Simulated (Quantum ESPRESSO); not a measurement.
Quantum ESPRESSO 7.5, DFT, PBE, plane waves, PseudoDojo 0.5 standard norm-conserving PBE (local tails restored to the Coulomb form): Al(100) slab of 12 layers, 1x1, atoms displaced (Al12), unrelaxed, 12 atoms. Basis and mesh were picked for this test and aren't claimed converged.

| Quantity | Result |
|---|---|
| cell | 2.86, 2.86, 34.27 Å; 90, 90, 90° |
| distance to the nearest atom | 2.56 to 2.85 Å |
| task | scf |
| k mesh | 6×6×1 |
| ecutwfc | 40 Ry |
| ecutrho | 160 Ry |
| occupations | smearing |
| smearing | mv |
| degauss | 0.02 Ry |
| conv_thr | 1.2e-08 Ry |
| tprnfor | true |
| tstress | false |
| k-point pools (-nk) | 8 |
| diagonalization | david (default) |
| k-points computed | 20 |
| bands | 22 |
| electrons | 36 |
| G-vectors of the density | 64857 |
| FFT grid | 24×24×270 |

One run each.

All on 8 ranks. Base settings, kept where nothing else is said: mixing_mode = plain (default), mixing_beta = 0.7 (default), mixing_ndim = 8 (default). The settings tried:
- mixing_mode = TF, mixing_beta = 0.4
- the base settings
- mixing_ndim = 4
- mixing_beta = 0.4
- mixing_beta = 1
- mixing_mode = TF, mixing_beta = 0.2
- mixing_ndim = 2
- mixing_beta = 0.2
- mixing_mode = local-TF
- mixing_mode = TF, mixing_beta = 1
- mixing_mode = local-TF, mixing_beta = 0.4
- mixing_mode = TF, mixing_beta = 0.1
- mixing_mode = local-TF, mixing_beta = 0.1
- mixing_mode = local-TF, mixing_beta = 0.2
- mixing_beta = 0.1
- mixing_mode = TF

**Question.** Predict which of these converge in the fewest SCF iterations.

**Answer.** Fewest SCF iterations, with those close behind: mixing_beta = 0.2 (23); mixing_mode = local-TF, mixing_beta = 0.4 (23); mixing_mode = TF, mixing_beta = 1 (25); mixing_beta = 0.4 (26). Most among those that reach the base run's result: mixing_mode = TF, mixing_beta = 0.1 (73). No count from: mixing_ndim = 2 (unfinished when stopped at the time that we allowed, after 45 SCF iterations); mixing_ndim = 4 (unfinished when stopped at the time that we allowed, after 75 SCF iterations). All the others converged.

| setting | SCF iterations | end |
|---|---|---|
| mixing_beta = 0.2 | 23 | converged |
| mixing_mode = local-TF, mixing_beta = 0.4 | 23 | converged |
| mixing_mode = TF, mixing_beta = 1 | 25 | converged |
| mixing_beta = 0.4 | 26 | converged |
| mixing_mode = local-TF, mixing_beta = 0.2 | 27 | converged |
| mixing_mode = local-TF | 29 | converged |
| the base settings | 31 | converged |
| mixing_beta = 0.1 | 32 | converged |
| mixing_mode = TF | 34 | converged |
| mixing_mode = TF, mixing_beta = 0.4 | 35 | converged |
| mixing_beta = 1 | 40 | converged |
| mixing_mode = TF, mixing_beta = 0.2 | 41 | converged |
| mixing_mode = local-TF, mixing_beta = 0.1 | 54 | converged |
| mixing_mode = TF, mixing_beta = 0.1 | 73 | converged |

1 planned setting was not run, for want of time.
